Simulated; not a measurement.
N on the 1x1 (100) surface of rock-salt TiC (cut with top plane C + Ti), one in a 3x3 cell, energies for each (84.5 Å²). Energies are against ½ N2(g), without zero-point or thermal terms; each row is named by its start. Symmetry held N over that site as it relaxed, so a row need not be a true minimum.

Level of theory: PBE (plane waves to 420 eV, PAW).

Q: Which site binds most strongly?
A) hollow C-C-Ti-Ti
B) top Ti
C) top C

A: C, top C. Adsorption energies: top C 0.13 eV; hollow C-C-Ti-Ti 0.49 eV; top Ti 4.38 eV.
